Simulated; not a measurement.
# A computed series for BeTe: response to strain

The parent structure is BeTe in the zinc blende structure (space group F-43m, No. 216; a = 5.664 Å). Axes: x, y, z lie along the cube axes.

Strains are applied to the cell and any free atomic positions relax; under stress the whole cell relaxes.

Level of theory: plane-wave PAW DFT at the PBE level (unnamed code 420 eV), no SOC, earlier PAW set.

Notes on the quantities. energy relative to the base: free energy F.

| change | energy relative to the base | space group | gap character |
|---|---|---|---|
| base | 0 meV/atom | F-43m (No. 216) | indirect, Γ → X |
| isotropic strain −1.33 % | +6.7 meV/atom | F-43m (No. 216) | indirect, Γ → X |
| isotropic strain +2.63 % | +23 meV/atom | F-43m (No. 216) | indirect, Γ → X |
| tensor shear ε_yz = −1.97 % | +5.4 meV/atom | Imm2 (No. 44) | indirect, Γ → X |
| uniaxial stress, 2 GPa tension along z | +3.6 meV/atom | I-4m2 (No. 119) | indirect, Γ → X |
| uniaxial stress, 8 GPa compression along x | +92 meV/atom | I-4m2 (No. 119) | indirect, Γ → Γ–M (88 % along) |

Spin-orbit coupling, missing from the scalar runs, can matter with Te. Stability under load was not tested beyond the relaxation. k-point labels follow each cell's own Brillouin zone.
